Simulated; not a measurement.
Wall time of one geometry of naphthalene (C$_{10}$H$_{8}$) on 1 x GB200 with 34 host threads. Gaussian bases, the program's default integral fits (for RI-MP2 def2-universal-jkfit and cc-pVTZ-RIFIT instead), frozen cores in RI-MP2, RPA and CCSD(T), an otherwise idle machine; small jobs can leave threads idle. Runs that failed, didn't converge or took under half a second are not listed.

```json
[
 {"level/basis": "RI-MP2/cc-pVTZ", "basis functions": "412", "asked for": "energy", "time": "0.83 s"},
 {"level/basis": "PBE/def2-TZVPD", "basis functions": "442", "asked for": "energy and forces", "time": "1.2 s"},
 {"level/basis": "RPA@PBE/cc-pVTZ", "basis functions": "412", "asked for": "energy", "time": "1.2 s"},
 {"level/basis": "r2SCAN/def2-TZVPD", "basis functions": "442", "asked for": "energy and forces", "time": "1.2 s"},
 {"level/basis": "PBE0/def2-TZVPD", "basis functions": "442", "asked for": "energy and forces", "time": "1.3 s"},
 {"level/basis": "CCSD(T)/cc-pVDZ", "basis functions": "180", "asked for": "energy", "time": "1.3 s"},
 {"level/basis": "wB97M-V/def2-TZVPD", "basis functions": "442", "asked for": "energy and forces", "time": "1.7 s"},
 {"level/basis": "CCSD(T)/cc-pVTZ", "basis functions": "412", "asked for": "energy", "time": "4.3 s"}
]
```
